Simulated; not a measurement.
The structure below was relaxed with PBE, no SOC, at P = 30 GPa.

Space group Fm-3m (No. 225); a = 4.3602 Å, b = 4.3602 Å, c = 4.3602 Å, α = 90.00°, β = 90.00°, γ = 90.00°

```csv
atom,site,symmetry,x,y,z
C,4a,m-3m,0.0000,0.0000,0.0000
Ta,4b,m-3m,0.5000,0.5000,0.5000
```

### Question
Write out a cell with all atoms.

### Answer
```
TaC
1.0
    4.36019     0.00000     0.00000
    0.00000     4.36019     0.00000
    0.00000     0.00000     4.36019
C Ta
4 4
Direct
  0.00000   0.00000   0.00000
  0.00000   0.50000   0.50000
  0.50000   0.00000   0.50000
  0.50000   0.50000   0.00000
  0.50000   0.00000   0.00000
  0.50000   0.50000   0.50000
  0.00000   0.00000   0.50000
  0.00000   0.50000   0.00000
```
This is the conventional cell.

Relaxations can't break the symmetry they start with, and stability was not tested. So far from ambient conditions the real material may have changed phase.
